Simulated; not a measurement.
A structure of Pt-slab on MoTe2 (a run towards one local minimum of the spacing) (MoTe2 trigonal-prismatic (1H); the planes next to the gap being Te below and Pt above; layers strained to one cell) off equilibrium:

```
CELL_PARAMETERS angstrom
      7.00722     0.00000     0.00000
     -3.50361     6.06843     0.00000
      0.00000     0.00000    31.32700
ATOMIC_POSITIONS crystal
  Te 0.33333 0.16667 0.28729
  Te 0.33333 0.66667 0.28729
  Te 0.83333 0.16667 0.28729
  Te 0.83333 0.66667 0.28729
  Mo 0.16667 0.33333 0.34507
  Mo 0.16667 0.83333 0.34507
  Mo 0.66667 0.33333 0.34507
  Mo 0.66667 0.83333 0.34507
  Te 0.33333 0.16667 0.40285
  Te 0.33333 0.66667 0.40285
  Te 0.83333 0.16667 0.40285
  Te 0.83333 0.66667 0.40285
  Pt 0.38095 0.90476 0.49542
  Pt 0.23809 0.19048 0.49542
  Pt 0.52381 0.61905 0.49542
  Pt 0.80952 0.04762 0.49542
  Pt 0.66667 0.33333 0.49542
  Pt 0.95238 0.76191 0.49542
  Pt 0.09524 0.47619 0.49542
  Pt 0.61905 0.09524 0.56785
  Pt 0.47619 0.38095 0.56785
  Pt 0.76190 0.80952 0.56785
  Pt 0.04762 0.23809 0.56785
  Pt 0.90476 0.52381 0.56785
  Pt 0.19048 0.95238 0.56785
  Pt 0.33333 0.66667 0.56785
  Pt 0.57143 0.85714 0.64028
  Pt 0.42857 0.14286 0.64028
  Pt 0.71429 0.57143 0.64028
  Pt 0.00000 0.00000 0.64028
  Pt 0.85714 0.28571 0.64028
  Pt 0.14286 0.71429 0.64028
  Pt 0.28572 0.42857 0.64028
  Pt 0.38095 0.90476 0.71271
  Pt 0.23809 0.19048 0.71271
  Pt 0.52381 0.61905 0.71271
  Pt 0.80952 0.04762 0.71271
  Pt 0.66667 0.33333 0.71271
  Pt 0.95238 0.76191 0.71271
  Pt 0.09524 0.47619 0.71271
```

The numbers are results of PBE+D3(BJ) (plane waves to 420 eV, PAW), not measurements. No spin–orbit coupling; the runs are not spin-polarised. Its k-point mesh 6×6×1, Fermi–Dirac width 0.05 eV. A dipole correction is on.

**Question.** What forces act on the atoms (eV/Å, in the order given)?

**Answer.** 
```
atom      Fx      Fy      Fz
----  ------  ------  ------
Te1   -0.001   0.003  -0.067
Te2    0.000   0.000  -0.074
Te3   -0.002  -0.002  -0.067
Te4    0.003   0.000  -0.067
Mo5    0.021  -0.031   0.107
Mo6   -0.037  -0.002   0.107
Mo7    0.000   0.000   0.151
Mo8    0.017   0.033   0.107
Te9   -0.181  -0.006   0.410
Te10   0.000   0.000   0.538
Te11   0.096  -0.154   0.410
Te12   0.085   0.160   0.410
Pt13   0.100  -0.028  -1.348
Pt14   0.202   0.019  -1.627
Pt15  -0.074  -0.073  -1.348
Pt16  -0.117   0.166  -1.627
Pt17   0.000   0.000  -1.136
Pt18  -0.085  -0.184  -1.627
Pt19  -0.026   0.100  -1.348
Pt20  -0.006  -0.026   0.271
Pt21  -0.020   0.018   0.271
Pt22  -0.014   0.015   0.194
Pt23   0.020   0.004   0.194
Pt24   0.026   0.008   0.271
Pt25  -0.006  -0.019   0.194
Pt26   0.000   0.000   0.331
Pt27  -0.041   0.008  -0.201
Pt28  -0.059  -0.019  -0.257
Pt29   0.013   0.060  -0.257
Pt30   0.000   0.000  -0.201
Pt31   0.046  -0.041  -0.257
Pt32   0.014  -0.040  -0.201
Pt33   0.027   0.032  -0.201
Pt34   0.007  -0.001   1.142
Pt35   0.004   0.002   1.127
Pt36  -0.004  -0.005   1.142
Pt37  -0.003   0.002   1.127
Pt38   0.000   0.000   1.138
Pt39   0.000  -0.004   1.127
Pt40  -0.003   0.006   1.142
```
